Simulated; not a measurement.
A periodic model of amorphous Si₂₆O₄₆:

```
CELL_PARAMETERS angstrom
     10.28076     0.00000     0.00000
      0.00000    10.28076     0.00000
      0.00000     0.00000    10.28076
ATOMIC_POSITIONS crystal
  Si 0.16784 0.86591 0.51544
  Si 0.44804 0.58496 0.47992
  Si 0.23654 0.14122 0.62500
  Si 0.95505 0.86911 0.99310
  Si 0.38884 0.86574 0.87456
  Si 0.17734 0.45951 0.51457
  Si 0.11821 0.22386 0.35735
  Si 0.92615 0.99023 0.42314
  Si 0.47177 0.95681 0.14543
  Si 0.28845 0.66574 0.71052
  Si 0.11450 0.66005 0.11269
  Si 0.61890 0.93133 0.69281
  Si 0.13638 0.46885 0.86873
  Si 0.45125 0.20908 0.06460
  Si 0.70480 0.28845 0.24213
  Si 0.34212 0.78016 0.27283
  Si 0.14467 0.05166 0.87472
  Si 0.66528 0.38779 0.53791
  Si 0.97463 0.41856 0.20946
  Si 0.65059 0.04136 0.45656
  Si 0.77652 0.72353 0.81957
  Si 0.85636 0.46778 0.74420
  Si 0.20415 0.26333 0.07287
  Si 0.77446 0.99388 0.18678
  Si 0.62140 0.50315 0.92537
  Si 0.51881 0.20735 0.74626
  O  0.22231 0.22573 0.23993
  O  0.77749 0.14910 0.21920
  O  0.75222 0.42905 0.85959
  O  0.81518 0.39939 0.20003
  O  0.80968 0.05998 0.50399
  O  0.57552 0.32736 0.65635
  O  0.62176 0.08910 0.71573
  O  0.18983 0.24726 0.50635
  O  0.85518 0.91682 0.30096
  O  0.18691 0.75198 0.62422
  O  0.01093 0.88690 0.50787
  O  0.44294 0.68650 0.35875
  O  0.31599 0.72736 0.85219
  O  0.85022 0.62555 0.71886
  O  0.03276 0.09387 0.36610
  O  0.56950 0.28499 0.15606
  O  0.46322 0.86747 0.01078
  O  0.50588 0.21857 0.90503
  O  0.05580 0.34172 0.09972
  O  0.87322 0.74481 0.94181
  O  0.28665 0.98380 0.86153
  O  0.22522 0.35605 0.93349
  O  0.74660 0.86432 0.75541
  O  0.37680 0.18506 0.67754
  O  0.85347 0.97449 0.05219
  O  0.00111 0.42427 0.79415
  O  0.62847 0.93435 0.18347
  O  0.14378 0.12574 0.01238
  O  0.05684 0.80812 0.09859
  O  0.59223 0.52200 0.49181
  O  0.22467 0.52238 0.74110
  O  0.61264 0.90494 0.53678
  O  0.64257 0.65600 0.87353
  O  0.48610 0.87766 0.75311
  O  0.41876 0.64765 0.62300
  O  0.22753 0.82671 0.37549
  O  0.32748 0.47639 0.46094
  O  0.81035 0.40504 0.60373
  O  0.26148 0.67988 0.17258
  O  0.11481 0.58926 0.96985
  O  0.12941 0.14184 0.74228
  O  0.24376 0.99926 0.55772
  O  0.03146 0.94119 0.87425
  O  0.02646 0.35593 0.35133
  O  0.67881 0.30875 0.39975
  O  0.01814 0.57269 0.20780
```

Methods: PBE, scalar-relativistic without spin-orbit coupling; r2SCAN, scalar-relativistic without spin-orbit coupling; HSE06, scalar-relativistic without spin-orbit coupling. Neutral PBE cell, which sets geometry, pressure and energy: sampling: a 2×2×2 Γ-centred mesh; Fermi-Dirac width 0.02 eV; no spin polarisation. The usual formal charges leave 12 electrons over, so the level spacing at the Fermi energy parts defect or band states and needn't be the band gap. Exact exchange is cut at the faces of this 10 Å cell, which leaves hybrid gaps a finite-size error.

A CHGNet melt-quench gave the starting glass, which DFT then relaxed. O atoms were pushed apart under 1.9 Å during the dynamics, to hinder bonds among them. The hot cell started wider than the set density and was brought back towards it in steps. It is the lowest in DFT energy of 2 quenches. It is a model cell: composition and starting density were chosen by hand, and all elements were melted together. No dispersion term was used. Its density started from a set value of 2.24 and ended at 2.24 g/cm³. The simulated quench (nominally 88 K/ps over its main leg) is rapid and tends to freeze in more defects than a deposited or slowly cooled glass has. A cell of this size samples the disorder only roughly. The volume was free in the relaxation, at fixed shape.

**Question.** Give the pressure, the energy against reference phases and the spacing of the highest filled and lowest empty levels.

**Answer.** 
```json
{
 "Pressure on a 2×2×2 Γ-centred mesh": "0.02 GPa",
 "Largest force and stress component on that mesh (the relaxation ran on the zone centre alone)": "0.04 eV/Å and 1.7 GPa",
 "Energy relative to alpha cristobalite + silicon (lowest mix at this level among the phases computed, not always the ambient ones)": "0.204 eV/atom",
 "Level spacing at the Fermi energy on a 2×2×2 Γ-centred mesh (PBE)": "2.61 eV",
 "Level spacing at the Fermi energy at the zone centre (PBE)": "2.71 eV",
 "Level spacing at the Fermi energy at the zone centre (r2SCAN)": "2.99 eV",
 "Level spacing at the Fermi energy at the zone centre (HSE06)": "3.69 eV",
 "Distance between the nearest levels spread over more than a fifth of the atoms or a third of the atoms of their main element (six at least) (PBE, zone centre)": "4.30 eV"
}
```

**Question.** At PBE and the zone centre, how localised are the states just below and above the Fermi level (participation number: the atoms over which a state spreads)?

**Answer.** The highest filled state is spread over 8.4 atoms' worth, largest on Si14, with weights by element (charge in smoothed Voronoi cells) Si 0.65, O 0.35. The lowest empty state is spread over 9.6 atoms' worth, largest on Si9, with weights by element (charge in smoothed Voronoi cells) Si 0.70, O 0.30.

At PBE the levels at the filled edge of the gap are localised (band-tail or defect states), and the nearest spread-out levels lie 4.3 eV apart at the zone centre.

Cut-offs for bonds: Si-Si 2.60 Å, Si-O 1.94 Å, O-O 1.58 Å. Two cations that share two anions don't count as bonded, nor two that share one unless they lie closer than Si-Si 2.38 Å.

A PBE run started with 1 μB on atoms that lack a bond or may hold spare charge lost its moments; other starts weren't tried.
